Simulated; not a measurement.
## By hand: formation energy of Na2S3 (Cmc2₁) from the elements

We look at the formation energy of Na2S3 (Cmc2₁) from the elements. Reaction: 3 S (Fddd) + 2 Na (bcc) → Na2S3 (Cmc2₁). The sign is products less reactants. The value is per atom of the solid.

Na2S3 (Cmc2₁), 10 atoms in the cell; this is a structure built by hand that this text hasn't matched to a measured one. Conventional cell: a = 6.833 Å, b = 8.929 Å, c = 6.623 Å, α = β = γ = 90.00°.

The program with PAW potentials; structures come from PBE+D3(BJ) relaxations, nuclei static, no net charge. The program runs with its default PAW set. Other levels take these structures, unless marked own geometry. The lattices are those relaxed with PBE+D3(BJ), so at other levels the solids can be strained, which adds to the spread. Larger cells are relaxed from a start prepared with the learned potential CHGNet, on a coarser mesh till forces fall under 0.03 eV/Å, which some starts already meet. A dispersion term (D3(BJ), or D4 for r2SCAN) was computed beside these levels and is taken off wherever the name lacks it.

Total energies of the cells in eV, at zero smearing width. They compare only within one column; the weights balance every element.

```csv
cell,atoms,weight,PBE,r2SCAN+D4 (own geometry)
Na2S3 (Cmc2₁),10,+16/3,-11364.51630,-11397.99750
S (Fddd),32,−1,-28864.72933,-28989.20919
Na (bcc),1,−64/3,-1486.41008,-1488.61925
```

PBE: 16/3 × (-11364.51630) − (-28864.72933) − 64/3 × (-1486.41008) = -35.942 eV; dividing by 53.3333 atoms gives -0.67 eV/atom.

r2SCAN+D4 (own geometry): 16/3 × (-11397.99750) − (-28989.20919) − 64/3 × (-1488.61925) = -42.900 eV; dividing by 53.3333 atoms gives -0.80 eV/atom.

What follows from the PBE value: A formula unit of Na2S3 has 5 atoms, so it forms with -0.6739 × 5 = -3.370 eV, or -325.2 kJ/mol at 96.485 kJ/mol per eV.
